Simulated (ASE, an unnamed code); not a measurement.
FeAl (CsCl type), cell Al27Fe27, begun in the crystal structure [in the CHGNet run: it stayed crystalline; mean temperature 289 K (target 300 K); density 5.72 g/cm³, volume -3 % from the start crystal's], 300 K. 6 frames were taken from MD with the machine-learned potential CHGNet 0.3.0 (ASE) and computed both with PBE run with the unnamed code and with the machine-learned potential CHGNet 0.3.0.

```
Item                                              Result
-----------------  -------------------------------------
plane-wave cutoff                                 420 eV
k-points                      one point, (1/4, 1/4, 1/4)
Fermi-Dirac width                               0.086 eV
spin               not polarised; no spin-orbit coupling
```

The cell was prepared with CHGNet: settle: 800 steps of 2.0 fs, 300 K, Langevin with a Berendsen-type barostat every 10 steps; hold: 300 steps, 300 K, NVT (Langevin) at the mean cell. The single k-point off the zone centre breaks the cell's symmetry and adds a spurious shear stress. Local magnetic moments are left out. On the run's last frame a denser k-mesh moved the forces by 0.037 eV/Å rms, the static pressure by -0.25 GPa and the free energy by -7 meV/atom, which is about how far such values are converged.

Task: How well does the machine-learned potential reproduce the DFT forces, energies and pressure here?

Result: 
* **rms force component in DFT**: 0.58 eV/Å
* **rms force difference, CHGNet less DFT**: 0.150 eV/Å
* **relative force difference**: 26 %
* **slope of CHGNet against DFT forces**: 0.76
* **rms difference of relative energies**: 1.2 meV/atom
* **spread of DFT energies over the frames**: 4.0 meV/atom
* **static pressure, CHGNet less DFT**: +0.57 GPa
* **force difference by element**: Al 0.132, Fe 0.166 eV/Å
Forces are off by 26 % of their rms size. The potential was trained on another code's PBE and PBE+U relaxation paths of database crystals (MPtrj), so part of the difference is that of settings: a denser k-mesh moves the DFT forces of one frame by 0.037 eV/Å rms and its pressure by -0.25 GPa.
